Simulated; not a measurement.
The parent structure is Ge2Sb2Te5 in the Petrov stacking, Te-Sb-Te-Ge-Te-Te-Ge-Te-Sb along z, with the Ge layers rather than the Sb layers nearest the van der Waals gap (space group P-3m1, No. 164; a = 4.233 Å, c = 17.441 Å). Axes: x lies along a and z along c of the hexagonal cell.

Computed with PBE-D3(BJ) (plane waves to 420 eV, PAW, without spin-orbit coupling).

For the base:

The pressure is 0.0 GPa.

It is then changed as follows: the cell is stretched by 1.22 % along z with no lateral relaxation; the atoms relax in the strained cell.

Q: What happens to the largest internal atomic displacement, pressure and energy relative to the base?

A: The largest internal atomic displacement amounts to 0.040 Å; the pressure (mean of the normal stresses, compression positive) goes from zero to -0.5 GPa; the energy goes up by 0.8 meV/atom.

Whether these cells are dynamically stable was not tested. The final runs are not spin-polarised. Gaps under 0.05 eV, about the width of the smearing, are given as zero. The D3 term's C6 switches between coordination references near this geometry, which can add small steps to energies.

The program is a quantum-chemistry and plane-wave code.
